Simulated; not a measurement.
**N on the O site + 1 H (wurtzite ZnO host)**

These are PBE, PAW (plane waves to 420 eV) values and carry that method's errors. Cell and caveats: 96-site cell; 2×2×2 shifted k-points; start: the O site; H at the bond centre; energies good to tenths of an eV; flagged in the runs: a host whose relaxation on this sampling wasn't shown to rest.

Neighbours after relaxation, in Å: of the N atom: H 1.02, Zn 1.94, Zn 1.95, Zn 1.96, Zn 2.90; of the H atom: N 1.02, Zn 1.89, Zn 2.35, Zn 2.45, Zn 2.46, O 2.69, O 2.71.

The name describes the start; the neighbours show where the atoms ended.

| charge | moment (μB) | largest move off a lattice site (Å) |
|---|---|---|
| 0 | not spin-polarised | 0.67 |

Only the neutral state was run, from this one start, so other sites for the H atom weren't compared.

Flagged in the runs: a host whose relaxation on this sampling wasn't shown to rest.
